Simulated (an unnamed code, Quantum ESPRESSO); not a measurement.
An unnamed-code input for a self-consistent single point of AlNi (Cmmm, 2 atoms in the cell) (DFT, LDA (PW92), plane waves, PAW files made with PBE):

Unnamed-code input:
```yaml
# AlNi
crystal:
  lattice:
    - [1.93734900, -1.95183500, 0.00000000]
    - [1.93734900, 1.95183500, 0.00000000]
    - [0.00000000, 0.00000000, 3.09727900]
  atoms:
    - { symbol: Al, position_ang: [0.00000000, 0.00000000, 0.00000000] }
    - { symbol: Ni, position_ang: [1.93734900, 0.00000000, 1.54863950] }
kpoints:
  mp_grid:
    grid: [15, 15, 14]
hamiltonian:
  xc: lda
  pseudopotentials:
    paw: { folder: ./paw }
    kind: paw
scf:
  occupations:
    method: fermi_dirac
    width: 0.0037 Ry
output:
  forces: true
  eigenvalues: true
  stress: true
```

Problem. Translate this input to Quantum ESPRESSO.

Solution. This is the input that was run; spellings and numerical settings could be chosen otherwise.

```fortran
&CONTROL
   calculation = 'scf'
   prefix = 'alni'
   outdir = './work'
   pseudo_dir = './'
   tprnfor = .true.
   tstress = .true.
/
&SYSTEM
   ibrav = 0
   nat = 2
   ntyp = 2
   ecutwfc = 50
   ecutrho = 300
   occupations = 'smearing'
   smearing = 'fd'
   degauss = 0.0036749
/
&ELECTRONS
   conv_thr = 1.0d-10
   mixing_beta = 0.7
/
ATOMIC_SPECIES
Al    26.9815  Al.pz-n-rrkjus_psl.1.0.0.UPF
Ni    58.6934  Ni.pz-n-rrkjus_psl.1.0.0.UPF
ATOMIC_POSITIONS {crystal}
Al    0.0000000000    0.0000000000    0.0000000000
Ni    0.5000000000    0.5000000000    0.5000000000
K_POINTS {automatic}
15 15 14  0 0 0
CELL_PARAMETERS {angstrom}
   1.9373490000    -1.9518350000     0.0000000000
   1.9373490000     1.9518350000     0.0000000000
   0.0000000000     0.0000000000     3.0972790000
```

Basis, cutoffs, solver keys and any potentials are the target program's own. This input uses DFT, LDA (PZ), plane waves, PSlibrary ultrasoft (LDA) pseudopotentials. LDA parametrisations can differ slightly between programs. The width in Ry is rounded to four decimals. Both were run: pressure -4.80 GPa in the unnamed code and -5.18 in Quantum ESPRESSO. The unnamed code's pressure is the one without its finite-basis correction.

On the unnamed code: the starting cell comes from a database of computed structures (which also holds hypothetical and non-ambient phases and stackings), without a prior relaxation at this level. Its lattice was rescaled by a random factor within 2.5 % of one. For this run, on top of that: lattice scaled by 0.98. Spin polarisation is off. With a pressure of about -5 GPa the cell is away from its equilibrium volume at this level.

On Quantum ESPRESSO: the starting cell comes from a database of computed structures (which also holds hypothetical and non-ambient phases and stackings), without a prior relaxation at this level. Its lattice was rescaled by a random factor within 2.5 % of one. For this run, on top of that: lattice scaled by 0.98. Spin polarisation is off. With a pressure of about -5 GPa the cell is away from its equilibrium volume at this level.
